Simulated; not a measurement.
## The (0001) surface of wurtzite CdS in its 1x1 cell (cut with top plane Cd, bottom plane S), relaxed from an ideal cut (the real face may reconstruct), with unlike faces, outermost plane spacing 0.84 Å in the ideal cut (in the relaxation 2 Cd–S bonds formed; 1 Cd–S bonds broke; Cd2S2 came loose; Cd2S2 came loose; S ended outermost)

All values below come from PBE (plane waves to 420 eV, PAW).

Model: 8-atom slab, Cd4S4, 11.1 Å thick at the start, 7x7x1 mesh, Fermi-Dirac 0.025 eV, dipole correction, all atoms relaxed; held to the start's symmetry, so lower structures may exist; no spin, no spin-orbit, no U.

The surface energy (mean of two unlike faces) is 0.62 J/m² and the surface energy before relaxation (mean of two unlike faces) comes out as 0.96 J/m². The energy released by relaxation is 0.65 eV and the cost comes out as around 5 core-minutes (rough).
